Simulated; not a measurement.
BN under load (space group P6_3mc), PBE, rigid bands. Condition of this run: biaxial stress in the c plane of 9 GPa (compression positive) (the target of the relaxation). Band gap 5.11 eV, N_c = 1.35e19 cm⁻³ and N_v = 4.69e19 cm⁻³ at 300 K, conductivity masses along y (a = (2.52, 0.00, 0.00) Å; b = (-1.26, 2.18, 0.00) Å; c = (0.00, 0.00, 4.21) Å) of 0.508 mₑ (electrons) and 0.813 mₑ (holes). Take k_BT = 0.02585 eV.

Q: What thermal injection velocity √(2k_BT/πm) limits a ballistic channel along the direction named?

A: 7.55e6 cm/s for electrons and 5.97e6 cm/s for holes, a ratio of √(m_h/m_e) = 1.27, for dilute carriers.

Q: A film of it is 3 nm thick, with its normal along the direction named. Estimate the confinement energies in an infinite well.

A: ħ²π²/(2m t²) = 0.376 eV·nm²/(m/mₑ × t²) gives 82.2 meV for electrons and 51.4 meV for holes, so the gap would widen to about 5.24 eV. Finite barriers and nonparabolic bands lower this, and with several valleys or bands the heaviest mass along the normal sets the lowest level, not this average.

Q: Find the intrinsic carrier density and the intrinsic Fermi level.

A: n_i = √(N_c N_v) exp(−E_g/2k_BT) = 2.52e19 × exp(−98.83) = 3.0e-24 cm⁻³. The level lies (k_BT/2) ln(N_v/N_c) = 16 meV from mid-gap (positive towards the conduction band). Each 0.1 eV added to the gap lowers n_i by a factor of 6.9.

Rigid bands with the computed gap; masses take one relaxation time for all states. Spin-orbit coupling is left out. Geometry: cell and atoms relaxed with PBEsol.
